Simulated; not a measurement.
## NbN: response to strain

Take NbN in the rock salt structure (space group Fm-3m, No. 225; relaxed with 0.1 eV smearing) as the base.

```yaml
crystal:
  lattice:
    - [0.00000, 2.21103, 2.21103]
    - [2.21103, 0.00000, 2.21103]
    - [2.21103, 2.21103, 0.00000]
  atoms:
    - { symbol: N, position: [0.00000, 0.00000, 0.00000] }
    - { symbol: Nb, position: [0.50000, 0.50000, 0.50000] }
```

Cartesian axes are those of the cell as printed.

Strains are applied to the cell and any free atomic positions relax; under biaxial strain the out-of-plane vector relaxes too.

The values are results of PBE (PAW, no spin-orbit coupling), not measurements.

Candidates:
(a) biaxial strain −2.39 %, plane normal [001]
(b) uniaxial strain ε_yy = +1.13 %
(c) uniaxial strain ε_xx = −2.21 %
(d) isotropic strain −2.43 %
(e) uniaxial strain ε_xx = −0.49 %

Notes on the quantities. energy relative to the base: free energy F.

Question: Order them by energy relative to the base, lowest first.

Answer: (e) uniaxial strain ε_xx = −0.49 % (+0.5 meV/atom), (b) uniaxial strain ε_yy = +1.13 % (+2.6 meV/atom), (c) uniaxial strain ε_xx = −2.21 % (+12 meV/atom), (a) biaxial strain −2.39 %, plane normal [001] (+31 meV/atom), (d) isotropic strain −2.43 % (+60 meV/atom)

Whether these cells are dynamically stable was not tested. All final runs are without spin polarisation.
